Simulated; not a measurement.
Cost and result by functional for the adsorption energy of SiH3 on the 1x1 (100) surface of monoclinic ZrO2 (cut with top plane 2 O), one in a 1x1 cell, started at the site 'bridge O-O (span 5.2 Å)', in the program (plane waves, PAW). Single points on the PBE structure, on one kind of machine; costs are rough ratios of the slab run's core time (references not counted) to the cheapest single point. r2SCAN's cost holds its higher cutoff (500 against 420 eV). Differences are taken against r2SCAN for comparison alone: no measured value is at hand, so the table doesn't rank accuracy. The points keep PBE's geometry, so the relaxation of a polaron and the settling of charge on one site are left out.

Host crystal: monoclinic ZrO2, with a band gap (PBE, scalar-relativistic without spin-orbit coupling).

Model: 28-atom slab, 9.4 Å thick at the start under the adsorbate (thin: gaps and levels are the slab's own), 4x4x1 mesh, Fermi-Dirac 0.01 eV, dipole correction, 12 atoms held, the rest relaxed; no symmetry held; spin-polarised, ending with about 0.1 μB a cell, a value that depends on the mesh; orders that need a larger cell were not tried, no spin-orbit, no U, no dispersion correction. The slab shows no gap over 0.04 eV on its mesh. At the end it is bonded to O. In PBE this state lies 0.08 eV over the lowest of the starts that converged ('bridge O-O (span 5.4 Å)'). These notes are the PBE run's. r2SCAN: The program's check for a lower electronic state was not made. Adsorption energies are against SiH4(g) − ½ H2(g). A negative adsorption energy means that the adsorbate is more stable on the surface than in its reference.

| functional | relative cost | adsorption energy (eV) | less r2SCAN (eV) |
|---|---|---|---|
| RPBE | 1 | 0.43 | 0.36 |
| r2SCAN | 1 | 0.06 | 0.00 |
| PBE (the relaxed run's value) | – | 0.15 | 0.09 |

The values span 0.36 eV, while the single points' costs differ by a factor of roughly 1. Differences are of unrounded values.

The program is an electronic-structure code.
